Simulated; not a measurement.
# Sc on the 1x1 (0001) surface of hexagonal WC (cut with top plane W), one in a 2x2 cell, started at the site 'over C at depth 1.4 Å'

Calculation: PBE (plane waves to 420 eV, PAW).

Model: 29-atom slab, 8.4 Å thick at the start under the adsorbate (thin: gaps and levels are the slab's own), 6x6x1 mesh, Fermi-Dirac 0.1 eV, dipole correction, 12 atoms held, the rest relaxed; held to the start's symmetry, so lower structures may exist; no spin, no spin-orbit, no U, no dispersion correction. At the end it is bonded to 3 W. In PBE this state lies 0.10 eV over the lowest of the starts that converged ('hollow W-W-W').

adsorption energy against an atom of hcp Sc: 0.39 eV
work function of the top face: 2.15 eV
change of the work function: -2.74 eV
change of the step from the bottom to the top vacuum level, against the clean slab: -2.75 eV
energy released by relaxation: 1.28 eV
height of the binding atom over the mean of the host atoms within 0.3 Å of the top one: 2.223 Å
nearest host atoms of the binding atom: W at 2.81 Å, W at 2.81 Å, W at 2.81 Å
largest move of a host atom: 0.03 Å
cost: around 5 core-minutes (rough)

A negative adsorption energy means that the adsorbate is more stable on the surface than in its reference.
